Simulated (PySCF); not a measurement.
PySCF 2.14.0, CAM-B3LYP/def2-svp: Ag(I)(NH3) ([NH3]->[Ag][I]), 6 atoms. The geometry is a generated start, not checked to be a minimum at this level.

```yaml
task: energy
method: cam-b3lyp
basis: def2-svp
mol.max_memory: 7000 MB
mf.init_guess: minao (default)
mf.DIIS: CDIIS (default)
mf.diis_space: 8 (default)
mf.conv_tol: 1e-09 (default)
mf.grids.level: 3 (default)
effective_core_potentials: those of the basis set, past Kr
basis functions (reference run): 86
grid points (reference run): 87728
```

```xyz
6

Ag    -0.4954     0.8281     0.8661
I     -1.4811     2.4941     2.5773
N      0.3855    -0.6502    -0.6723
H      0.0917    -0.4298    -1.6175
H      0.0998    -1.6054    -0.4874
H      1.3994    -0.6368    -0.6662
```

The reference run uses exact four-centre integrals. Single runs; times are not shown.

Settings tried, all else as in the reference:
- COSX exchange (sgx_fit, pjs) with fitted J, mf.with_df.grids_level_i = 1, mf.with_df.grids_level_f = 1
- density fitting of J alone, exact K
- density fitting, auxbasis = autoaux
- COSX exchange (sgx_fit, pjs) with fitted J, mf.with_df.grids_level_i = 1, mf.with_df.grids_level_f = 3
- COSX exchange (sgx_fit, pjs) with fitted J, mf.with_df.grids_level_i = 1, mf.with_df.grids_level_f = 4
- density fitting
- density fitting, auxbasis = def2-universal-jfit
- COSX exchange (sgx_fit, pjs) with fitted J, mf.with_df.grids_level_i = 1, mf.with_df.grids_level_f = 2 (default)

Question: Sort the settings: which keep to the reference within 1.0 meV/atom in energy, and which don't?

Answer: Within it: COSX exchange (sgx_fit, pjs) with fitted J, mf.with_df.grids_level_i = 1, mf.with_df.grids_level_f = 1; density fitting; COSX exchange (sgx_fit, pjs) with fitted J, mf.with_df.grids_level_i = 1, mf.with_df.grids_level_f = 3; COSX exchange (sgx_fit, pjs) with fitted J, mf.with_df.grids_level_i = 1, mf.with_df.grids_level_f = 2 (default); COSX exchange (sgx_fit, pjs) with fitted J, mf.with_df.grids_level_i = 1, mf.with_df.grids_level_f = 4; density fitting of J alone, exact K; density fitting, auxbasis = autoaux. Outside: density fitting, auxbasis = def2-universal-jfit.

```json
[
 {"setting": "COSX exchange (sgx_fit, pjs) with fitted J, mf.with_df.grids_level_i = 1, mf.with_df.grids_level_f = 1", "energy against the reference": "−0.18 meV/atom"},
 {"setting": "density fitting", "energy against the reference": "−0.22 meV/atom"},
 {"setting": "COSX exchange (sgx_fit, pjs) with fitted J, mf.with_df.grids_level_i = 1, mf.with_df.grids_level_f = 3", "energy against the reference": "−0.31 meV/atom"},
 {"setting": "COSX exchange (sgx_fit, pjs) with fitted J, mf.with_df.grids_level_i = 1, mf.with_df.grids_level_f = 2 (default)", "energy against the reference": "−0.32 meV/atom"},
 {"setting": "COSX exchange (sgx_fit, pjs) with fitted J, mf.with_df.grids_level_i = 1, mf.with_df.grids_level_f = 4", "energy against the reference": "−0.33 meV/atom"},
 {"setting": "density fitting of J alone, exact K", "energy against the reference": "−0.33 meV/atom"},
 {"setting": "density fitting, auxbasis = autoaux", "energy against the reference": "−0.35 meV/atom"},
 {"setting": "density fitting, auxbasis = def2-universal-jfit", "energy against the reference": "+3000 meV/atom"}
]
```

Total energies are compared; such shifts often cancel in part in energy differences. sgx_fit (COSX, pjs=True) fits J as well, so its difference is the sum of the grid's shift in exchange and the fit's in Coulomb. def2-universal-jfit is made for Coulomb alone and misses functions that exchange needs. No test of the SCF solution's stability was run. Also tried and not ranked: density fitting, auxbasis = def2-universal-jkfit (same energy as a listed run). The tolerance is a choice made for this comparison.
